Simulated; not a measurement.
**How far PBE and r2SCAN part for PbTiO3**

Base system: PbTiO$_{3}$ in the cubic perovskite structure (space group Pm-3m, No. 221; a = 3.967 Å).

(Cell as relaxed with PBE.)

Levels (PAW, earlier PAW set): PBE (420 eV, scalar-relativistic without spin-orbit coupling); r2SCAN (500 eV, spin-orbit coupling left out).

Each level relaxes its own structure.

```json
[
 {"quantity": "volume per atom", "PBE": "12.48 Å³", "r2SCAN": "(withheld)"},
 {"quantity": "lattice parameter a", "PBE": "396.7 pm", "r2SCAN": "(withheld)"},
 {"quantity": "band gap", "PBE": "1.66 eV", "r2SCAN": "(withheld)"},
 {"quantity": "gap character", "PBE": "indirect, X → Γ", "r2SCAN": "(withheld)"},
 {"quantity": "hole mass", "PBE": "0.24 mₑ along k, 0.77 mₑ across", "r2SCAN": "(withheld)"}
]
```

### Question
Predict the r2SCAN column.

### Answer

- volume per atom, r2SCAN: 12.19 Å³
- lattice parameter a, r2SCAN: 393.6 pm
- band gap, r2SCAN: 1.93 eV
- gap character, r2SCAN: indirect, X → Γ
- hole mass, r2SCAN: 0.24 mₑ along k, 0.76 mₑ across

PBE's volume per atom lies 0.29 Å³ above r2SCAN's (2.4 %); PBE's lattice parameter a lies 3.1 pm above r2SCAN's (0.8 %); PBE's band gap lies 0.27 eV below r2SCAN's; the two agree on the gap character. Neither level is exact; r2SCAN is the comparison here, not a measurement.

Spin-orbit coupling, missing from the scalar runs, can matter with Pb. Effective masses come from finite differences of ±0.01 Å⁻¹. Along k means along the line from Γ to the band edge. Whether these cells are dynamically stable was not tested. The final runs are not spin-polarised. Many cubic perovskites are stable only at high temperature; tilts and polar distortions were not tested. This is not the structure that PbTiO3 has at room temperature and ambient pressure.
